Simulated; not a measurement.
## Os, response to strain

Base system: Os in the hcp (Mg type) structure (space group P6_3/mmc, No. 194; a = 2.729 Å, c = 4.309 Å; relaxed with 0.1 eV smearing). Axes: x lies along a and z along c of the hexagonal cell.

Strains are applied to the cell and any free atomic positions relax; under biaxial strain the out-of-plane vector relaxes too.

Computed with DFT with PBEsol, PAW potentials and a 420 eV plane-wave cutoff, no spin-orbit coupling.

Candidates:
(a) biaxial strain +2.50 %, plane normal [001], relaxed out of plane
(b) biaxial strain +0.50 %, plane normal [001], relaxed out of plane
(c) biaxial strain +1.00 %, plane normal [001], relaxed out of plane
(d) biaxial strain +1.50 %, plane normal [001], relaxed out of plane

Problem. Order them by out-of-plane strain, highest first.

Solution. (b) biaxial strain +0.50 %, plane normal [001], relaxed out of plane (-0.27 %), (c) biaxial strain +1.00 %, plane normal [001], relaxed out of plane (-0.54 %), (d) biaxial strain +1.50 %, plane normal [001], relaxed out of plane (-0.81 %), (a) biaxial strain +2.50 %, plane normal [001], relaxed out of plane (-1.36 %)

Stability against distortions was not tested. The final runs are not spin-polarised.
